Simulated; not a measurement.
**Response to strain in SnO2**

Consider SnO$_{2}$ in the rutile structure (space group P4_2/mnm, No. 136; a = 4.769 Å, c = 3.212 Å). Axes: x, y, z lie along a, b, c of the conventional cell.

Strains are applied to the cell and any free atomic positions relax.

Calculations: DFT with PBEsol, PAW potentials and a 420 eV plane-wave cutoff, no spin-orbit coupling.

Notes on the quantities. energy relative to the base: free energy F.

| uniaxial strain ε_zz (%) | energy relative to the base (meV/atom) |
|---|---|
| 0 | 0.0 |
| 0.6 | ? |
| 1.2 | 2.1 |
| 1.8 | 4.8 |
| 2.4 | 8.3 |
| 3 | 12.9 |

### Question
Fit ΔE = Aε² + Bε³ (ε in %) to the rows shown and predict the withheld row.

### Answer
Least squares on the printed values gives A = 1.51 and B = -0.026 meV/atom (largest residual 0.1 meV/atom); this predicts 0.5 meV/atom, and the run gives 0.5 meV/atom, in agreement.

No phonon test of stability was made.
